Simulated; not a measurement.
ZnS (R3m, No. 160, 36 atoms in the cell; start mp-1196782; a measured phase of this formula has another space group)

Calculation: LDA (PAW).

Settings: plane-wave cutoff 520 eV, 8×8×8 k mesh, Fermi–Dirac smearing 0.01 eV, scalar-relativistic PAW data made under PBE.

Cell (relaxed at this level):

ZnS is taken in the trigonal space group R3m, hexagonal axes (No. 160), Pearson symbol hR36. Cell: a = 3.7443 Å, b = 3.7443 Å, c = 165.2013 Å, α = 90.00°, β = 90.00°, γ = 120.00°. Zn1 on 3a is surrounded by 4 S at 2.292 Å (tetrahedral). Zn2 on 3a sees 4 S at 2.293 Å (tetrahedral). Zn3 on 3a sees 4 S at 2.293 Å (tetrahedral). Zn4 on 3a has 4 S at 2.293 Å (tetrahedral). Zn5 on 3a has 4 S at 2.295–2.298 Å (tetrahedral). Zn6 on 3a is coordinated by 4 S at 2.293 Å (tetrahedral). Zn7 on 3a sees 4 S at 2.293 Å (tetrahedral). Zn8 on 3a has 4 S at 2.293 Å (tetrahedral). 28 further independent sites are not listed. (Neighbours: up to the widest gap in distance over summed covalent radii, below 1.35, at either atom; cation-cation and far metal-metal contacts left out.)
(The calculation used a cell of 36 atoms; values per cell refer to that cell.)

```json
{
 "band_gap": "2.13 eV (direct)"
}
```

A start named mp-… is a Materials Project structure, which need not be a measured phase.

The program is a first-principles code.
